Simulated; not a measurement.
Consider the energy of the reaction as written. Reaction: 6 cell B → cell A. A negative value means that the right-hand side lies lower.

Cell A: a slab of Bi2Se3 (R-3m) cut along (0001), 30 atoms, hexagonal cell of 4.14 Å (14.9 Å²), symmetry P-3m1, 54.4 Å thick under 16 Å of vacuum, in-plane vectors held at the crystal's; planes from bottom to top: Se | Bi | Se | Bi | Se × 2 | Bi | Se | Bi | … | Se × 2 | Bi | Se | Bi | Se × 2 | Bi | Se | Bi | Se, in six layers with no bond between them; all atoms within 0.5 Å of the crystal's sites, so no reconstruction; spin state with PBE: run without spin, k-point mesh 8×8×1.
```yaml
crystal:
  lattice:
    - [4.14395, 0.00000, 0.00000]
    - [-2.07197, 3.58876, 0.00000]
    - [0.00000, 0.00000, 70.11717]
  atoms:
    - { symbol: Bi, position: [0.66667, 0.33333, 0.18902] }
    - { symbol: Bi, position: [0.66667, 0.33333, 0.26957] }
    - { symbol: Bi, position: [0.33333, 0.66667, 0.32441] }
    - { symbol: Bi, position: [0.33333, 0.66667, 0.40492] }
    - { symbol: Bi, position: [0.00000, 0.00000, 0.45975] }
    - { symbol: Bi, position: [0.00000, 0.00000, 0.13409] }
    - { symbol: Se, position: [0.00000, 0.00000, 0.29700] }
    - { symbol: Se, position: [0.33333, 0.66667, 0.24714] }
    - { symbol: Se, position: [0.00000, 0.00000, 0.21149] }
    - { symbol: Se, position: [0.66667, 0.33333, 0.43234] }
    - { symbol: Se, position: [0.00000, 0.00000, 0.38248] }
    - { symbol: Se, position: [0.66667, 0.33333, 0.34685] }
    - { symbol: Se, position: [0.33333, 0.66667, 0.16163] }
    - { symbol: Se, position: [0.66667, 0.33333, 0.11173] }
    - { symbol: Se, position: [0.33333, 0.66667, 0.48218] }
    - { symbol: Bi, position: [0.66667, 0.33333, 0.59508] }
    - { symbol: Bi, position: [0.66667, 0.33333, 0.67559] }
    - { symbol: Bi, position: [0.33333, 0.66667, 0.73043] }
    - { symbol: Bi, position: [0.33333, 0.66667, 0.81098] }
    - { symbol: Bi, position: [0.00000, 0.00000, 0.86591] }
    - { symbol: Bi, position: [0.00000, 0.00000, 0.54025] }
    - { symbol: Se, position: [0.00000, 0.00000, 0.70300] }
    - { symbol: Se, position: [0.33333, 0.66667, 0.65315] }
    - { symbol: Se, position: [0.00000, 0.00000, 0.61752] }
    - { symbol: Se, position: [0.66667, 0.33333, 0.83837] }
    - { symbol: Se, position: [0.00000, 0.00000, 0.78851] }
    - { symbol: Se, position: [0.66667, 0.33333, 0.75286] }
    - { symbol: Se, position: [0.33333, 0.66667, 0.56766] }
    - { symbol: Se, position: [0.66667, 0.33333, 0.51782] }
    - { symbol: Se, position: [0.33333, 0.66667, 0.88827] }
```

Cell B: a slab of Bi2Se3 (R-3m) cut along (0001), 5 atoms, hexagonal cell of 4.14 Å (14.9 Å²), symmetry P-3m1, 7.0 Å thick under 16 Å of vacuum, in-plane vectors held at the crystal's; planes from bottom to top: Se | Bi | Se | Bi | Se; all atoms within 0.5 Å of the crystal's sites, so no reconstruction; spin state with PBE: run without spin, k-point mesh 8×8×1.
```
CELL_PARAMETERS angstrom
      4.14395     0.00000     0.00000
     -2.07197     3.58876     0.00000
      0.00000     0.00000    22.69338
ATOMIC_POSITIONS crystal
  Bi 0.66667 0.33333 0.58504
  Bi 0.00000 0.00000 0.41496
  Se 0.00000 0.00000 0.65424
  Se 0.33333 0.66667 0.50000
  Se 0.66667 0.33333 0.34576
```

Computed with an electronic-structure code (plane waves, PAW), its PAW set soft_1, cutoff 420 eV, 500 eV for r2SCAN. The structures are at rest with PBE+D3(BJ), within the held lattices; other levels are single points on them. Neutral cells; Fermi-Dirac smearing of at most 0.05 eV in the solids, energies taken to zero width. The lattices are those relaxed with PBE+D3(BJ), so at other levels the solids can be strained, which adds to the spread. Larger cells are relaxed from a start prepared with the learned potential CHGNet till forces fall under 0.03 eV/Å, which some starts already meet. A dispersion term (D3(BJ), or D4 for r2SCAN) was computed beside these levels and is taken off wherever the name lacks it. No zero-point or thermal terms. Cells are local rest points, mostly with their start's symmetry. Spin-orbit coupling is left out. Values are for these cell sizes.

Levels: PBE, PBE+D3(BJ), LDA, RPBE, r2SCAN, r2SCAN+D4.

**Question.** Do the levels agree on the sign?

**Answer.** uphill: PBE (0.27), RPBE (1.23); downhill: PBE+D3(BJ) (-1.87), LDA (-1.32), r2SCAN (-0.06), r2SCAN+D4 (-1.01) (values in eV; within 0.05 eV of zero counts as too close to call). The levels span 3.10 eV, from PBE+D3(BJ) (-1.87) to RPBE (1.23). They disagree on the sign.

The program is a quantum-chemistry and plane-wave code.
